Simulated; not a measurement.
A structure of Ru-slab on WS2 (a run towards one local minimum of the spacing) (WS2 trigonal-prismatic (1H); layers strained to one cell) off equilibrium:

```yaml
crystal:
  lattice:
    - [8.35888, 0.00000, 0.00000]
    - [-4.17944, 7.23900, 0.00000]
    - [0.00000, 0.00000, 30.44500]
  atoms:
    - { symbol: S, position: [0.23810, 0.04762, 0.29562] }
    - { symbol: S, position: [0.38095, 0.47619, 0.29562] }
    - { symbol: S, position: [0.52381, 0.90476, 0.29562] }
    - { symbol: S, position: [0.66667, 0.33333, 0.29562] }
    - { symbol: S, position: [0.80952, 0.76190, 0.29562] }
    - { symbol: S, position: [0.95238, 0.19048, 0.29562] }
    - { symbol: S, position: [0.09524, 0.61905, 0.29562] }
    - { symbol: W, position: [0.19048, 0.23810, 0.34718] }
    - { symbol: W, position: [0.33333, 0.66667, 0.34718] }
    - { symbol: W, position: [0.47619, 0.09524, 0.34718] }
    - { symbol: W, position: [0.61905, 0.52381, 0.34718] }
    - { symbol: W, position: [0.76190, 0.95238, 0.34718] }
    - { symbol: W, position: [0.90476, 0.38095, 0.34718] }
    - { symbol: W, position: [0.04762, 0.80952, 0.34718] }
    - { symbol: S, position: [0.23810, 0.04762, 0.39875] }
    - { symbol: S, position: [0.38095, 0.47619, 0.39875] }
    - { symbol: S, position: [0.52381, 0.90476, 0.39875] }
    - { symbol: S, position: [0.66667, 0.33333, 0.39875] }
    - { symbol: S, position: [0.80952, 0.76190, 0.39875] }
    - { symbol: S, position: [0.95238, 0.19048, 0.39875] }
    - { symbol: S, position: [0.09524, 0.61905, 0.39875] }
    - { symbol: Ru, position: [0.88889, 0.77778, 0.49401] }
    - { symbol: Ru, position: [0.88889, 0.11111, 0.49401] }
    - { symbol: Ru, position: [0.88889, 0.44444, 0.49401] }
    - { symbol: Ru, position: [0.22222, 0.77778, 0.49401] }
    - { symbol: Ru, position: [0.22222, 0.11111, 0.49401] }
    - { symbol: Ru, position: [0.22222, 0.44444, 0.49401] }
    - { symbol: Ru, position: [0.55556, 0.77778, 0.49401] }
    - { symbol: Ru, position: [0.55556, 0.11111, 0.49401] }
    - { symbol: Ru, position: [0.55556, 0.44444, 0.49401] }
    - { symbol: Ru, position: [0.77778, 0.88889, 0.56413] }
    - { symbol: Ru, position: [0.77778, 0.22222, 0.56413] }
    - { symbol: Ru, position: [0.77778, 0.55556, 0.56413] }
    - { symbol: Ru, position: [0.11111, 0.88889, 0.56413] }
    - { symbol: Ru, position: [0.11111, 0.22222, 0.56413] }
    - { symbol: Ru, position: [0.11111, 0.55556, 0.56413] }
    - { symbol: Ru, position: [0.44444, 0.88889, 0.56413] }
    - { symbol: Ru, position: [0.44444, 0.22222, 0.56413] }
    - { symbol: Ru, position: [0.44445, 0.55556, 0.56413] }
    - { symbol: Ru, position: [0.88889, 0.77778, 0.63426] }
    - { symbol: Ru, position: [0.88889, 0.11111, 0.63426] }
    - { symbol: Ru, position: [0.88889, 0.44444, 0.63426] }
    - { symbol: Ru, position: [0.22222, 0.77778, 0.63426] }
    - { symbol: Ru, position: [0.22222, 0.11111, 0.63426] }
    - { symbol: Ru, position: [0.22222, 0.44444, 0.63426] }
    - { symbol: Ru, position: [0.55556, 0.77778, 0.63426] }
    - { symbol: Ru, position: [0.55556, 0.11111, 0.63426] }
    - { symbol: Ru, position: [0.55556, 0.44444, 0.63426] }
    - { symbol: Ru, position: [0.77778, 0.88889, 0.70438] }
    - { symbol: Ru, position: [0.77778, 0.22222, 0.70438] }
    - { symbol: Ru, position: [0.77778, 0.55556, 0.70438] }
    - { symbol: Ru, position: [0.11111, 0.88889, 0.70438] }
    - { symbol: Ru, position: [0.11111, 0.22222, 0.70438] }
    - { symbol: Ru, position: [0.11111, 0.55556, 0.70438] }
    - { symbol: Ru, position: [0.44444, 0.88889, 0.70438] }
    - { symbol: Ru, position: [0.44444, 0.22222, 0.70438] }
    - { symbol: Ru, position: [0.44445, 0.55556, 0.70438] }
```

All values below come from PBE+D3(BJ) (plane waves to 420 eV, PAW). No spin–orbit coupling; the runs are not spin-polarised. Its k-point mesh 5×5×1, Fermi–Dirac width 0.05 eV. A dipole correction is on.

Problem. What forces act on the atoms (eV/Å, in the order given)?

Solution. 
```tsv
atom	Fx	Fy	Fz
S1	0.013	0.006	-0.151
S2	0.002	0.007	-0.173
S3	-0.007	-0.002	-0.173
S4	0.000	0.000	-0.183
S5	-0.001	-0.014	-0.151
S6	-0.012	0.008	-0.151
S7	0.005	-0.005	-0.173
W8	-0.003	0.002	-0.014
W9	0.000	0.000	-0.039
W10	-0.031	0.027	0.041
W11	0.040	0.013	0.041
W12	0.000	-0.004	-0.014
W13	-0.008	-0.041	0.041
W14	0.004	0.002	-0.014
S15	-0.159	0.134	0.766
S16	-0.197	-0.050	0.621
S17	0.142	-0.146	0.621
S18	0.000	0.000	0.528
S19	0.195	0.071	0.766
S20	-0.036	-0.205	0.766
S21	0.055	0.196	0.621
Ru22	-0.219	-0.089	0.389
Ru23	0.032	0.234	0.389
Ru24	-0.016	0.033	1.002
Ru25	0.017	-0.191	0.828
Ru26	0.186	-0.145	0.389
Ru27	0.157	0.110	0.828
Ru28	-0.173	0.081	0.828
Ru29	0.037	-0.002	1.002
Ru30	-0.020	-0.030	1.002
Ru31	-0.018	0.024	-0.522
Ru32	-0.035	0.008	-0.589
Ru33	0.011	-0.034	-0.589
Ru34	-0.012	-0.028	-0.522
Ru35	0.030	0.003	-0.522
Ru36	-0.013	-0.058	-0.676
Ru37	-0.043	0.040	-0.676
Ru38	0.024	0.026	-0.589
Ru39	0.056	0.017	-0.676
Ru40	0.014	0.003	0.498
Ru41	-0.004	-0.013	0.498
Ru42	0.003	0.002	0.575
Ru43	0.012	0.008	0.529
Ru44	-0.009	0.011	0.498
Ru45	-0.013	0.006	0.529
Ru46	0.001	-0.014	0.529
Ru47	0.000	-0.004	0.575
Ru48	-0.003	0.002	0.575
Ru49	-0.006	0.003	-1.065
Ru50	-0.006	0.010	-1.077
Ru51	-0.005	-0.010	-1.077
Ru52	0.001	-0.007	-1.065
Ru53	0.006	0.004	-1.065
Ru54	-0.004	0.003	-1.084
Ru55	0.004	0.003	-1.084
Ru56	0.011	0.000	-1.077
Ru57	0.000	-0.005	-1.084
```
